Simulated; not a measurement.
Troubleshooting the program: a failed run on Pb₂Mg₂Ba (P4/nmm, 10 atoms in the cell). The aim is a self-consistent single point with DFT, PBEsol, plane waves, default PAW files made with PBE.

Cell that was meant: a = 4.9310 Å, b = 4.9310 Å, c = 11.9429 Å, α = 90.00°, β = 90.00°, γ = 90.00°.

Part of the input:

Input:
```yaml
  pseudopotentials: { kind: paw }
scf:
  occupations: { method: gaussian, width: 0.0073 Ry }
  max_iter: 2
output:
  forces: true
  eigenvalues: true
```

Output, abridged:

```
SCF iter   1: F=—  HF=-66397.319727 eV  |F-HF|=—  |Δ(HF+E_count)|=         —  Δρ=2.78e-3  dr2=1.59e-1  ethr=1.77e-3  ⟨swp⟩=7.9  Hψ=10042  notcnv=0
all-band conjugate gradients solve this SCF's bands
preconditioner: auto → Kerker (q_TF=auto, 2.341 Å⁻¹)
SCF iter   2: F=—  HF=-66397.309022 eV  |F-HF|=—  |Δ(HF+E_count)|=   1.07e-2  Δρ=1.56e-3  dr2=7.30e-2  ethr=1.37e-4  ⟨swp⟩=5.7  Hψ=4807  notcnv=0
Error: did not converge after 2 iterations: dr2 = 7.30e-2 (threshold 1.00e-7), under the density mixer `msr1`, which `scf.mixing.algorithm: auto` chose by the deck's other keys (type `scf.mixing.algorithm: msr1` to keep it); raise `scf.max_iter`, which need not help a stalled SCF, or adjust the mixing (`scf.mixing`) or, under a smearing, its width (`scf.occupations.width`, in either direction: another width is another result); this SCF holds its density and magnetisation to the symmetry operations that it keeps, and cannot end on a state that breaks one of them: if the state sought breaks one, re-run with `crystal.symmetry.detect: false`, without `crystal.symmetry.time_reversal: [...]
```

What is wrong, and how is it fixed?

The fault is an iteration limit that is too low. The loop is cut before its threshold is met, so whatever is printed at the end is not self-consistent. To fix it, raise the limit, or leave it to the default. The run ended unconverged after 2 iterations.

The sound input it was made from differs as follows (other fixes are possible):
```diff
-  max_iter: 2
```

With that input, the run converged in 8 iterations: free energy E − TS (on the zero of these files) -66397.3011 eV; Fermi level (on the code's own zero) 8.77 eV; pressure 1.16 GPa; largest force (vector length) 0.268 eV/Å (DFT, PBEsol, plane waves, default PAW files made with PBE).

On the sound input: the starting cell comes from a database of published, mostly measured structures (it also holds non-ambient and calculated ones), without a prior relaxation at this level. Its lattice was rescaled by a random factor within 2.5 % of one. The program's pressure includes its estimate of the finite-basis (Pulay) stress.
